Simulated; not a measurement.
Reference: BN (F-43m), PBE, rigid bands (plane waves, PAW, scalar-relativistic); axes and stresses refer to this cell.

```yaml
crystal:
  lattice:
    - [0.00000, 1.80284, 1.80284]
    - [1.80284, 0.00000, 1.80284]
    - [1.80284, 1.80284, 0.00000]
  atoms:
    - { symbol: B, position: [0.00000, 0.00000, 0.00000] }
    - { symbol: N, position: [0.25000, 0.25000, 0.25000] }
```

The band gap comes out as 4.48 eV. The Seebeck coefficient, n-type 1e19 cm⁻³ comes out as -285 μV/K and the electron conductivity mass is 0.39 mₑ.

Question: Change: biaxial stress in (001) of 27 GPa (compression positive). What happens to band gap, Seebeck coefficient, n-type 1e19 cm⁻³, electron conductivity mass?

Answer: band gap shrinks to 4.15 eV; Seebeck coefficient, n-type 1e19 cm⁻³ falls in size to -249 μV/K; electron conductivity mass moves little, to 0.39 mₑ.

Question: Change: biaxial stress in (111) of 18 GPa (compression positive). What happens to band gap, Seebeck coefficient, n-type 1e19 cm⁻³, electron conductivity mass?

Answer: band gap moves little, to 4.46 eV; Seebeck coefficient, n-type 1e19 cm⁻³ moves little, to -284 μV/K; electron conductivity mass moves little, to 0.39 mₑ.

Masses are for dilute carriers at 300 K, harmonic means over directions unless an axis is named. Seebeck coefficients are for the stated density at 300 K, with one relaxation time for all states and whether or not that doping can be reached. Spin-orbit coupling is left out unless a row names it. Stresses and pressures are the targets of the relaxation.  The structure type is held under load, also where the real crystal would transform.
